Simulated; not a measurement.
Data:

```
AgBr
1.0
    0.00000     2.83811     2.83811
    2.83811     0.00000     2.83811
    2.83811     2.83811     0.00000
Ag Br
1 1
Direct
  0.00000   0.00000   0.00000
  0.50000   0.50000   0.50000
```

No spin polarisation.

All numbers come from r2SCAN (plane waves to 500 eV, PAW, scalar-relativistic without spin-orbit coupling). k-mesh 10×10×10 (Γ-centred); smearing 0.05 eV (Fermi–Dirac).

Question: Predict the smallest direct gap.

Answer: 3.42 eV.

Question: Predict the electron mass.

Answer: 0.21 mₑ (at Γ).

Load acts through the strain it causes; cell and atoms are relaxed under it. Masses are band curvatures over ±0.01 Å⁻¹ around the edge. No phonon test of stability was made. The cell was made from AgBr in the rock salt structure (space group Fm-3m, No. 225) by this change: pressure 3 GPa.

The program is an electronic-structure code.
